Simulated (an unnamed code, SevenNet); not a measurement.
# Ta2Si (I4/mcm, No. 140, 6 atoms in the cell; start mp-2783): properties by level of theory

```
level (code)           lattice parameter a (Å)  c axis length (Å)
---------------------  -----------------------  -----------------
SevenNet-l3i5                            6.188                  ?
PBEsol (unnamed code)                          6.135              5.044
r²SCAN (unnamed code)                              ?              5.053
r²SCAN+rVV10 (unnamed code)                    6.155              5.041
```

### Question
Complete the blanks.

### Answer

- SevenNet-l3i5, c axis length (Å): 5.098
- r²SCAN (unnamed code), lattice parameter a (Å): 6.168

Caveats: the relaxation could not lower the start's symmetry, so the cell can be a saddle point above a distorted one (SevenNet-l3i5, PBEsol, r²SCAN, r²SCAN+rVV10). The unnamed code's density-functional and Hartree–Fock values are scalar-relativistic unless marked +SOC, with PAW data made under PBE.

The computed numbers hold no vibrational or temperature effects.

A start named mp-… is a Materials Project structure, which need not be a measured phase.
